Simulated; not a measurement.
N on the 1x1 (10-10) surface of wurtzite AlN (cut with top plane Al + N), one in a 2x1 cell, energies for each (31.4 Å²). Energies are against ½ N2(g), without zero-point or thermal terms; each row is named by its start (#2, #3: further inequivalent places of a kind).

Calculation: PBE (plane waves to 420 eV, PAW).

Set-up: 33 atoms, 8.9 Å thick at the start under the adsorbate (thin: gaps and levels are the slab's own); mesh 3x4x1; 0.01 eV smearing; dipole correction on; 16 atoms held, the rest relaxed; each run with such symmetry as its start has; spin-polarised, no spin-orbit, no U, no dispersion correction.

A negative adsorption energy means that the adsorbate is more stable on the surface than in its reference. Heights count from the host atoms within 0.3 Å of the top one.

```tsv
starting site	E_ads (eV)	height (Å)	nearest host atom (Å)	bonded to	change of the vacuum step (eV)	lateral drift (Å)	moment (μB)
top N (the adsorbate paired with a surface N atom)	2.50	1.36	N 1.47	Al + N	1.53	0.6	1.0
top Al	4.27	1.99	Al 1.95	Al	1.32	0.6	3.0
top Al #2	5.03	1.23	N 2.06	3 Al	0.78	1.2	1.0
hollow Al-Al-N-N (the adsorbate paired with a surface N atom)	2.50	1.36	N 1.47	Al + N	1.54	1.4	1.0
hollow beside Al (the adsorbate paired with a surface N atom)	2.45	1.06	N 1.45	Al + N	1.07	0.8	1.0
bridge Al-Al-Al-N (span 3.1 Å)	3.80	1.39	Al 1.98	2 Al	0.62	1.2	3.0
```
